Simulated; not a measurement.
## SrTe, response to strain

Start from SrTe in the rock salt structure (space group Fm-3m, No. 225).

```
CELL_PARAMETERS angstrom
      0.00000     3.35951     3.35951
      3.35951     0.00000     3.35951
      3.35951     3.35951     0.00000
ATOMIC_POSITIONS crystal
  Sr 0.00000 0.00000 0.00000
  Te 0.50000 0.50000 0.50000
```

Cartesian axes are those of the cell as printed.

Strains are applied to the cell and any free atomic positions relax.

Method: PBE (PAW; 420 eV plane waves; spin-orbit coupling left out).

Notes on the quantities. energy relative to the base: free energy F.

```
change                       band gap  energy relative to the base  smallest direct gap
---------------------------  --------  ---------------------------  -------------------
base                          1.78 eV                   0 meV/atom              2.50 eV
tensor shear ε_xy = +1.14 %   1.73 eV                +0.9 meV/atom              2.42 eV
tensor shear ε_xy = +2.00 %   1.68 eV                +2.8 meV/atom              2.36 eV
tensor shear ε_xy = +0.29 %   1.77 eV                +0.1 meV/atom              2.48 eV
tensor shear ε_xy = +1.71 %   1.69 eV                +2.0 meV/atom              2.38 eV
tensor shear ε_xy = +0.86 %   1.74 eV                +0.5 meV/atom              2.44 eV
tensor shear ε_xy = +1.43 %   1.71 eV                +1.4 meV/atom              2.40 eV
tensor shear ε_xy = +0.57 %   1.76 eV                +0.2 meV/atom              2.46 eV
```

With Te present, leaving out spin-orbit coupling can change the band edges. Whether these cells are dynamically stable was not tested.
